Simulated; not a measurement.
Here is the system:

```
CELL_PARAMETERS angstrom
     -0.06696     2.66675     2.66675
      2.66675    -0.06696     2.66675
      2.66675     2.66675    -0.06696
ATOMIC_POSITIONS crystal
  Si 0.99809 0.99809 0.99809
  Si 0.25191 0.25191 0.25191
```

Computed with r2SCAN with spin-orbit coupling, rigid bands (plane waves, PAW). Condition of this run: uniaxial stress along [111] of 5.4 GPa (compression positive) (the target of the relaxation). How the cell was made: cell and atoms relaxed with PBEsol, then loaded as said.

Q: Predict the electron conductivity mass (n e² τ/σ) at 300 K along a cubic axis (σ being the diagonal element of the tensor there). Is it heavier or lighter along the stress axis [111]?

A: 0.30 mₑ along each cubic axis. It is heavier along [111] and lighter across it.

Q: Predict the hole conductivity mass at 300 K in the same way.

A: 0.26 mₑ along each cubic axis. It is lighter along [111] and heavier across it.

Q: And the band gap?

A: 0.40 eV at this level; semilocal functionals usually fall short of the measured gap.

Rigid bands, one relaxation time for all states, no polarons. Geometry: cell and atoms relaxed with PBEsol.
